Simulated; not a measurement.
Consider this model of amorphous In$_{9}$Ga$_{9}$Zn$_{9}$O$_{35}$F$_{2}$. The frame is taken from the quench, at a set temperature of 300 K (mean kinetic temperature of the stretch 313 K), run with the CHGNet potential and a short-range wall. O and F atoms were pushed apart under 1.9 Å during the dynamics, to hinder bonds among them. The volume is set by the preparation, not predicted. It is a model cell: composition and starting density were chosen by hand, and all elements were melted together. The stretch lasted under a few ps.

```
CELL_PARAMETERS angstrom
      9.31744     0.00000     0.00000
      0.00000     9.31744     0.00000
      0.00000     0.00000     9.31744
ATOMIC_POSITIONS crystal
  In 0.13516 0.16571 0.79097
  In 0.42011 0.51479 0.54119
  In 0.98831 0.23403 0.39233
  In 0.58955 0.18410 0.38688
  In 0.82824 0.98326 0.65714
  In 0.30216 0.96576 0.27181
  In 0.79355 0.52326 0.38522
  In 0.94458 0.45291 0.02183
  In 0.12563 0.77590 0.99802
  Ga 0.74928 0.10627 0.94752
  Ga 0.94364 0.89400 0.32603
  Ga 0.09425 0.74072 0.59820
  Ga 0.43358 0.00186 0.98488
  Ga 0.42837 0.65142 0.16073
  Ga 0.61356 0.41400 0.07702
  Ga 0.35701 0.38984 0.85040
  Ga 0.05296 0.11748 0.08115
  Ga 0.63918 0.81654 0.41607
  Zn 0.33015 0.29676 0.19116
  Zn 0.71709 0.34134 0.66982
  Zn 0.74142 0.79791 0.06605
  Zn 0.36371 0.88551 0.61253
  Zn 0.12685 0.59409 0.30197
  Zn 0.47970 0.12973 0.66882
  Zn 0.53324 0.72252 0.82947
  Zn 0.86708 0.65138 0.79488
  Zn 0.02792 0.43890 0.65928
  O  0.11612 0.80701 0.25700
  O  0.21706 0.99619 0.05777
  O  0.37640 0.18721 0.85889
  O  0.47437 0.52269 0.76340
  O  0.45255 0.92157 0.79277
  O  0.62437 0.63771 0.49033
  O  0.64328 0.96980 0.01681
  O  0.61532 0.62324 0.08023
  O  0.76920 0.30796 0.00537
  O  0.98739 0.88918 0.52084
  O  0.79162 0.76186 0.28412
  O  0.36002 0.76087 0.00260
  O  0.98241 0.17449 0.61762
  O  0.71132 0.99364 0.46184
  O  0.86366 0.44628 0.79027
  O  0.51763 0.31815 0.56722
  O  0.61001 0.36441 0.26717
  O  0.45281 0.11201 0.18612
  O  0.40249 0.41583 0.03657
  O  0.39219 0.07228 0.48585
  O  0.68634 0.14446 0.75769
  O  0.16729 0.18498 0.27316
  O  0.09248 0.28218 0.97838
  O  0.91183 0.68741 0.00813
  O  0.73490 0.79300 0.73332
  O  0.28035 0.71961 0.54355
  O  0.80154 0.31489 0.47307
  O  0.07464 0.68144 0.78243
  O  0.00873 0.58171 0.50060
  O  0.46478 0.82008 0.29644
  O  0.91817 0.06895 0.23407
  O  0.22134 0.38349 0.69256
  O  0.92955 0.03843 0.92401
  O  0.96161 0.45518 0.24782
  O  0.33004 0.52327 0.30981
  F  0.15871 0.56592 0.05631
  F  0.18525 0.96345 0.73808
```

These are PBE, scalar-relativistic without spin-orbit coupling (plane waves to 420 eV, PAW) values and carry that method's errors. Sampling: the zone centre alone; Fermi-Dirac width 0.02 eV; no spin polarisation.

What static pressure (without the ions' kinetic part) does the frame have on this sampling and cutoff?

0.89 GPa

What forces act on the atoms?


| atom | Fx | Fy | Fz |
|---|---|---|---|
| In1 | -0.12 | 0.95 | -1.36 |
| In2 | -0.72 | 1.29 | -0.89 |
| In3 | 0.35 | -0.20 | 0.08 |
| In4 | -0.31 | -0.73 | -0.19 |
| In5 | 0.37 | 0.82 | 0.64 |
| In6 | -0.57 | 0.67 | 1.66 |
| In7 | -0.32 | 0.65 | -0.45 |
| In8 | 0.47 | 0.16 | -0.20 |
| In9 | 0.30 | 0.99 | -0.97 |
| Ga10 | 0.65 | 2.79 | -0.83 |
| Ga11 | -0.16 | -0.98 | -0.15 |
| Ga12 | -0.18 | -0.30 | -0.16 |
| Ga13 | -0.35 | 0.18 | -0.58 |
| Ga14 | -0.29 | 0.25 | 0.89 |
| Ga15 | -0.63 | 0.03 | 0.13 |
| Ga16 | -0.56 | 0.01 | -1.16 |
| Ga17 | -0.24 | -0.61 | 1.35 |
| Ga18 | -1.05 | -0.09 | -1.66 |
| Zn19 | -0.20 | 0.24 | 0.38 |
| Zn20 | 0.14 | -0.26 | 0.57 |
| Zn21 | 0.42 | -0.69 | 0.50 |
| Zn22 | -0.06 | 0.78 | -0.19 |
| Zn23 | 0.04 | -0.40 | 0.50 |
| Zn24 | -0.12 | 0.16 | 1.50 |
| Zn25 | -0.23 | 0.09 | -0.25 |
| Zn26 | -0.74 | 1.08 | -0.19 |
| Zn27 | 0.13 | 0.15 | 0.08 |
| O28 | 0.08 | 0.05 | -0.34 |
| O29 | -0.57 | -0.43 | -1.21 |
| O30 | -0.29 | -0.64 | -0.43 |
| O31 | 0.88 | 1.40 | 0.25 |
| O32 | 0.97 | -0.29 | 0.02 |
| O33 | -0.27 | -1.24 | 0.29 |
| O34 | -1.82 | -1.29 | 0.99 |
| O35 | -0.34 | -1.19 | -0.21 |
| O36 | -1.56 | -0.60 | 0.66 |
| O37 | -0.01 | 0.12 | -0.01 |
| O38 | 0.30 | 0.47 | 0.35 |
| O39 | 0.53 | 0.10 | 0.80 |
| O40 | 0.69 | -0.02 | 0.66 |
| O41 | -0.62 | 0.61 | -0.38 |
| O42 | 0.04 | -0.08 | -0.80 |
| O43 | 1.10 | -0.43 | -0.05 |
| O44 | 0.14 | 1.21 | -0.31 |
| O45 | 0.11 | 0.44 | -0.70 |
| O46 | 1.49 | 0.45 | 1.37 |
| O47 | -0.08 | -1.34 | -0.02 |
| O48 | 0.04 | -0.08 | -0.47 |
| O49 | 0.65 | 0.24 | -0.38 |
| O50 | 0.14 | 0.43 | 0.21 |
| O51 | -0.60 | 0.11 | 0.30 |
| O52 | -0.33 | -0.22 | 0.43 |
| O53 | 0.91 | -0.51 | -0.28 |
| O54 | -0.82 | 0.43 | 0.09 |
| O55 | 0.47 | 0.44 | 0.41 |
| O56 | -0.39 | -0.55 | -0.27 |
| O57 | 1.03 | -1.31 | -0.18 |
| O58 | -0.09 | 0.19 | -0.18 |
| O59 | 0.34 | -0.53 | 0.63 |
| O60 | 1.65 | -0.35 | -0.04 |
| O61 | 0.14 | -0.44 | 0.08 |
| O62 | 0.26 | 0.00 | -0.45 |
| F63 | 0.13 | -1.23 | 0.39 |
| F64 | -0.28 | -0.97 | -0.29 |
(forces in eV/Å)
